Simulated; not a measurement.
Candidate structures of WO3, relaxed level by level: WO3 (P-42₁m, No. 113, 16 atoms in the cell; start mp-2235359; a measured phase of this formula has another space group); WO3 (P2₁/c, No. 14, 32 atoms in the cell; start mp-619461); WO3 (Pbcn, No. 60, 32 atoms in the cell; start mp-1172828; a measured phase of this formula has another space group); WO3 (Pm-3m, No. 221, 4 atoms in the cell; start mp-19390; a measured phase of this formula has another space group). Levels: LDA (PAW).

Task: Which structure has the lowest energy at each level, and how far above it lie the others?

Result: Lowest: LDA, WO3 (P2₁/c, No. 14, 32 atoms in the cell; start mp-619461) (within 10 meV/atom of WO3 (Pbcn, No. 60, 32 atoms in the cell; start mp-1172828; a measured phase of this formula has another space group) and of the P-42₁m structure, too close to call). Energies above the lowest of these candidates, meV/atom:

| structure | LDA |
|---|---|
| WO3 (P2₁/c, No. 14, 32 atoms in the cell; start mp-619461) | 0 |
| WO3 (Pbcn, No. 60, 32 atoms in the cell; start mp-1172828; a measured phase of this formula has another space group) | 0 |
| WO3 (P-42₁m, No. 113, 16 atoms in the cell; start mp-2235359; a measured phase of this formula has another space group) | 4 |
| WO3 (Pm-3m, No. 221, 4 atoms in the cell; start mp-19390; a measured phase of this formula has another space group) | 27 |

Static-lattice energies; unlike cells have unlike k meshes, which leaves some meV/atom of uncertainty, and other structures than these can lie lower.

Note: the relaxation could not lower the start's symmetry, so the cell can be a saddle point above a distorted one.

A start named mp-… is a Materials Project structure, which need not be a measured phase.
